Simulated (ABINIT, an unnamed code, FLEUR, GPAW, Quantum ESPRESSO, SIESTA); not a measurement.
**Code comparison for SiC (P6_3mc, 4 atoms in the cell)**

Self-consistent single point.

```
CELL_PARAMETERS angstrom
      3.07351     0.00000     0.00000
     -1.53676     2.66174     0.00000
      0.00000     0.00000     5.04525
ATOMIC_POSITIONS crystal
  Si 0.33333 0.66667 0.49960
  Si 0.66667 0.33333 0.99960
  C  0.33333 0.66667 0.87540
  C  0.66667 0.33333 0.37540
```

Shared settings, as the unnamed code writes them: kpoints.mp_grid.grid = 1 1 1; scf.occupations.method = fermi_dirac; scf.occupations.width = 0.02 eV. Potentials and cutoffs stand in the table.

```tsv
code	model	pressure (GPa)	largest force (eV/Å)	cutoff
unnamed code	PBE, default PAW files	25.68	0.867	420 eV
ABINIT	PBE, norm-conserving pseudopotentials (PseudoDojo nc-sr-05 PBE standard)	26.36	0.890	41 Ha
Quantum ESPRESSO	PBE, GBRV 1.5 ultrasoft (PBE) pseudopotentials	25.83	0.902	40 Ry
FLEUR	PBE, all-electron FLAPW (FLEUR), scalar-relativistic valence	–	0.897	Kmax 4.5 1/bohr
SIESTA	GGA PBE, numerical atomic orbitals DZP, PseudoDojo PBE standard norm-conserving potentials (rewritten from UPF to PSML)	28.81	0.927	grid 300 Ry
GPAW	PBE, GPAW PAW datasets PBE (gpaw-data 1.0.1)	–	0.905	950 eV
```

A dash marks a value that a program does not give, or that is left out as unsure.

The spread over the programs that give each value: pressure within 3.13 GPa; largest force within 0.060 eV/Å.

SIESTA uses small atom-centred bases, whose incompleteness enters pressures, forces and empty levels differently from a plane-wave cutoff. FLEUR treats all electrons, but the usual bases taken here (sphere radii, linearisation, local orbitals, empty states) were not tested for convergence, so the values are no reference for the others. The unnamed code's pressure is given at a fixed set of plane waves, as the other plane-wave codes print theirs; with its correction for the finite basis it is 26.09 GPa (the shift of 0.41 GPa shows how far the cutoff is from converged). The pressure of GPAW is left out: its cutoff lies under the one at which its stress was checked. In the pressure, SIESTA (by 2.98) lies more than 1 GPa from the median of the plane-wave programs.

On the base mesh (6 6 4) the same programs gave: the unnamed code pressure 3.63 GPa, gap on the mesh 2.270 eV; Quantum ESPRESSO pressure 3.63 GPa; ABINIT pressure 3.89 GPa; SIESTA pressure 6.59 GPa.

The table's mesh is the Γ point alone, which is far too coarse for this cell: most of the pressure and nearly all of the force in the table come from the mesh (on the base mesh the largest force is 0.005 eV/Å in both the unnamed code and Quantum ESPRESSO). The table compares the programs at equal settings, and its values are not properties of SiC.

The starting cell comes from a database of computed structures (which also holds hypothetical and non-ambient phases and stackings), without a prior relaxation at this level.

Left out of this page: CP2K (on another mesh); Elk (not drawn, or without a comparable value).

Keys are those of the unnamed code.
